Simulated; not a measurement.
Results of BLYP (PAW) for rutile OsO2.

Numerical settings: plane-wave cutoff 520 eV, 12×12×18 k mesh (along the axes of the cell as run), Fermi–Dirac smearing 0.05 eV, no spin polarisation, scalar-relativistic PAW data made under PBE.

Energies at three volumes about the minimum:

```json
[
 {"V (Å³/atom)": "11.026", "E − E_lowest (meV/atom)": "3.68"},
 {"V (Å³/atom)": "11.251", "E − E_lowest (meV/atom)": "0.00"},
 {"V (Å³/atom)": "11.477", "E − E_lowest (meV/atom)": "3.38"}
]
```

Question: Fit a parabola by hand: where is the minimum, and what is the bulk modulus?

Answer: Slopes: (0.00 − 3.68)/(11.251 − 11.026) = -16.356 and (3.38 − 0.00)/(11.477 − 11.251) = 14.956 meV/Å³. Curvature E″ = 2 × (14.956 − (-16.356))/(11.477 − 11.026) = 138.856 meV/Å⁶. From the middle of the first interval, the slope vanishes at V0 = 11.1385 − (-16.356)/138.856 = 11.256 Å³/atom. B = V0 E″ = 11.256 × 138.856 meV/Å³ × 0.1602 GPa per meV/Å³ = 250 GPa. The full Birch–Murnaghan fit to all volumes gives V0 = 11.252 Å³/atom and B0 = 251 GPa.

Shape and atoms are relaxed at each volume.

Note: the run has no spin polarisation, so it can have missed a magnetic state; the bulk modulus comes from volumes at which shape and atoms were relaxed.

The program is a quantum-chemistry and plane-wave code.
